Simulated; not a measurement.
A structure of (NaI)9/(KCl)7 rock salt (110) superlattice on KCl off equilibrium:

```xyz
32
Lattice="4.5113 0.0000 0.0000 0.0000 6.3800 0.0000 0.0000 0.0000 36.9021" Properties=species:S:1:pos:R:3 pbc="T T T"
Na     0.0000     0.0000     0.0000
I      0.0000     3.1900     0.0000
Na     2.2557     3.1900     2.3458
I      2.2557     0.0000     2.3458
Na     0.0000     0.0000     4.6917
I      0.0000     3.1900     4.6917
Na     2.2557     3.1900     7.0375
I      2.2557     0.0000     7.0375
Na     0.0000     0.0000     9.3833
I      0.0000     3.1900     9.3833
Na     2.2557     3.1900    11.7291
I      2.2557     0.0000    11.7291
Na     0.0000     0.0000    14.0750
I      0.0000     3.1900    14.0750
Na     2.2557     3.1900    16.4208
I      2.2557     0.0000    16.4208
Na     0.0000     0.0000    18.7666
I      0.0000     3.1900    18.7666
K      2.2557     3.1900    21.0674
Cl     2.2557     0.0000    21.0674
K      0.0000     0.0000    23.3230
Cl     0.0000     3.1900    23.3230
K      2.2557     3.1900    25.5787
Cl     2.2557     0.0000    25.5787
K      0.0000     0.0000    27.8344
Cl     0.0000     3.1900    27.8344
K      2.2557     3.1900    30.0901
Cl     2.2557     0.0000    30.0901
K      0.0000     0.0000    32.3457
Cl     0.0000     3.1900    32.3457
K      2.2557     3.1900    34.6014
Cl     2.2557     0.0000    34.6014
```

The numbers are results of PBE (plane waves to 420 eV, PAW), not measurements. Spin–orbit coupling is left out. Its k-point mesh 5×4×1, Fermi–Dirac width 0.01 eV.

Problem. What forces act on the atoms (eV/Å, in the order given), and what is the pressure?

Solution. 
| atom | Fx | Fy | Fz |
|---|---|---|---|
| Na1 | 0.000 | 0.000 | -0.250 |
| I2 | 0.000 | 0.000 | 0.622 |
| Na3 | 0.000 | 0.000 | -0.004 |
| I4 | 0.000 | 0.000 | -0.019 |
| Na5 | 0.000 | 0.000 | 0.002 |
| I6 | 0.000 | 0.000 | 0.003 |
| Na7 | 0.000 | 0.000 | 0.000 |
| I8 | 0.000 | 0.000 | -0.001 |
| Na9 | 0.000 | 0.000 | 0.000 |
| I10 | 0.000 | 0.000 | 0.000 |
| Na11 | 0.000 | 0.000 | 0.000 |
| I12 | 0.000 | 0.000 | 0.001 |
| Na13 | 0.000 | 0.000 | -0.002 |
| I14 | 0.000 | 0.000 | -0.003 |
| Na15 | 0.000 | 0.000 | 0.004 |
| I16 | 0.000 | 0.000 | 0.019 |
| Na17 | 0.000 | 0.000 | 0.250 |
| I18 | 0.000 | 0.000 | -0.622 |
| K19 | 0.000 | 0.000 | 0.648 |
| Cl20 | 0.000 | 0.000 | -0.271 |
| K21 | 0.000 | 0.000 | -0.017 |
| Cl22 | 0.000 | 0.000 | 0.001 |
| K23 | 0.000 | 0.000 | 0.000 |
| Cl24 | 0.000 | 0.000 | 0.000 |
| K25 | 0.000 | 0.000 | 0.000 |
| Cl26 | 0.000 | 0.000 | 0.000 |
| K27 | 0.000 | 0.000 | 0.000 |
| Cl28 | 0.000 | 0.000 | 0.000 |
| K29 | 0.000 | 0.000 | 0.017 |
| Cl30 | 0.000 | 0.000 | -0.001 |
| K31 | 0.000 | 0.000 | -0.648 |
| Cl32 | 0.000 | 0.000 | 0.271 |

Pressure: 0.43 GPa.
